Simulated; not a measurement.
Consider a periodic stack without vacuum, bcc W (0 0 1) on tetragonal HfO2 (0 0 1), half a monolayer of O at both interfaces (film strained to the substrate, started from cuts of the bulks and a machine-learned relaxation; slabs Hf24O40 and W30O4, which can lie off the formulas): substrate slab Hf24O40, film W30O4, surface cells [[0, 2], [-2, 0]] and [[-2, 1], [-1, -2]], film strained by +1.2 and +1.2 %, outermost planes Hf/Hf and W/W as cut, which need not be the usual terminations and can put a slab off its formula. Its start:

```xyz
98
Lattice="7.2087 0.0000 -0.0084 0.0000 7.2087 -0.0227 1.1699 -0.3896 27.0773" Properties=species:S:1:pos:R:3 pbc="T T T"
Hf     2.0233     1.8886    -0.0412
Hf     5.5216     1.9087     0.4882
Hf     2.0552     5.4267     0.5657
Hf     5.7257     5.5925     0.0397
Hf     7.2329     3.7394     2.7320
Hf     3.5367     3.7076     3.3875
Hf     7.1437     0.0928     3.3467
Hf     3.6102     0.1999     2.7727
O      6.8146     1.7744     2.2881
O      3.8642     2.1725     2.0002
O      7.4110     5.7410     1.9365
O      3.0507     5.4424     2.4651
O      1.5574     3.4867     1.1497
O      6.0335     3.8002     0.9788
O      2.3119     0.2403     1.0131
O      5.1885    -0.0204     1.2267
Hf     1.7773     1.8052     5.5769
Hf     5.3692     1.7912     6.1366
Hf     1.7564     5.3821     6.1189
Hf     5.4129     5.4124     5.5257
Hf     7.2279     3.5821     8.8761
Hf     3.6214     3.6721     8.2838
Hf     7.1694     0.0064     8.3030
Hf     3.4866     0.0075     8.8546
O      7.0185     1.5949     4.9574
O      3.7645     2.0408     4.8394
O      7.3882     5.6514     4.7950
O      3.4363     5.1668     4.9969
O      6.9653     1.9588     7.6575
O      3.7569     1.6715     7.6535
O      7.3514     5.2371     7.6417
O      3.3190     5.5929     7.6171
O      1.5989     3.3442     3.9880
O      5.5295     4.0297     3.8182
O      1.9091     0.4458     3.8716
O      5.2027    -0.2553     3.9656
O      1.9788     3.4466     6.7660
O      5.1634     3.7679     6.7227
O      1.5593     0.1525     6.7859
O      5.6144    -0.1600     6.7243
Hf     1.6146     1.5321    11.7427
Hf     5.3498     1.6716    10.9823
Hf     1.9438     5.2588    11.0795
Hf     5.3774     5.1559    11.5920
Hf     7.2133     3.7619    14.7460
Hf     3.3399     3.4200    13.7385
Hf     6.6321     0.0245    13.9207
Hf     2.8747    -0.5292    14.2422
O      7.3281     1.9876    10.4305
O      3.3482     1.2641    10.6406
O      7.1198     4.9175    10.5765
O      3.8194     5.5555    10.2347
O      7.2762     1.9206    13.4153
O      2.8093     1.5095    13.5184
O      6.4796     5.0844    13.4279
O      3.5865     5.3979    12.7614
O      1.9726     3.7922     9.4510
O      5.2244     3.3249     9.5352
O      1.5417    -0.3027     9.6214
O      5.4721     0.2372     9.3775
O      2.0314     3.4865    12.0706
O      4.8944     3.1995    12.2622
O      1.3887    -0.4130    12.5171
O      5.8214    -0.0283    11.9848
W      6.8440     3.9550    18.3292
W      1.0387     1.0467    18.4592
W      3.9720     2.4922    18.4146
W      5.3790     6.7985    18.3653
W      2.5100     5.3445    18.3738
W      6.1446     1.7996    16.9625
W      7.5367     6.1444    16.9288
W      3.1814     0.3147    17.0610
W      4.7009     4.5948    16.8994
W      1.8242     3.1618    16.9832
W      6.8139     3.9411    21.5169
W      1.0629     1.0440    21.5586
W      3.9408     2.5039    21.5420
W      5.3722     6.8158    21.5227
W      2.4954     5.3790    21.5448
W      6.0998     1.7739    20.0186
W      7.5447     6.0848    20.0067
W      3.2220     0.3193    20.0539
W      4.6637     4.6598    20.0025
W      1.7763     3.2191    20.0357
W      6.8729     3.9138    24.5260
W      8.2407     1.0380    24.6576
W      3.9879     2.5141    24.6027
W      5.3686     6.9034    24.6198
W      2.4341     5.3738    24.6223
W      6.1028     1.7647    23.1218
W      7.5200     6.1058    23.1590
W      3.2082     0.3277    23.2167
W      4.6477     4.7099    23.1742
W      1.8094     3.2018    23.1491
O      1.8373     4.6387    14.3938
O      4.7627     7.1971    14.3225
O      1.2735     1.0536    26.8007
O      5.0591     4.6103    27.2584
```

The start was prepared with a machine-learned potential, and the result is one local minimum, with the in-plane cell held and forces under 0.04 eV/Å; the film can end far from its bulk form.

Level of theory: PBE (plane waves to 420 eV, PAW). No spin–orbit coupling; the runs are not spin-polarised. Its k-point mesh 4×4×1, Fermi–Dirac width 0.05 eV.

**Question.** Predict the relaxed interface.

**Answer.** The interface area comes out as 52.0 Å² and the period is 26.00 Å. The heights between the nearest atoms of the two slabs at the two interfaces is 0.33 and 0.10 Å. The Hf–W contacts across the interfaces within 1.22 times the sum of covalent radii is 34, mean 3.36 Å, the Hf–O contacts across the interfaces within 1.22 times the sum of covalent radii comes out as 9, mean 2.10 Å and the O–W contacts across the interfaces within 1.22 times the sum of covalent radii is 2, mean 2.13 Å.
